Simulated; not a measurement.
# AlN (model structure, started from the GeS type, Fm-3m, No. 225, 8 atoms in the cell): properties by level of theory

```
level (code)         lattice constant a (Å)  cohesive energy (eV/atom)
-------------------  ----------------------  -------------------------
LDA                            ___                       6.52
PBE                            ___                        ___
PBE-D3(BJ)                     ___                       5.90
r²SCAN                       4.038                        ___
```

Problem. Fill in the missing entries.

Solution. 
- LDA, lattice constant a (Å): 4.011
- PBE, lattice constant a (Å): 4.071
- PBE, cohesive energy (eV/atom): 5.56
- PBE-D3(BJ), lattice constant a (Å): 4.035
- r²SCAN, cohesive energy (eV/atom): 5.65

The program's density-functional and Hartree–Fock values are scalar-relativistic unless marked +SOC, with PAW data made under PBE.

A model structure was made by putting elements into a prototype or built by hand; it is no filed structure, need not be a known phase, and can be a saddle point held by its symmetry.
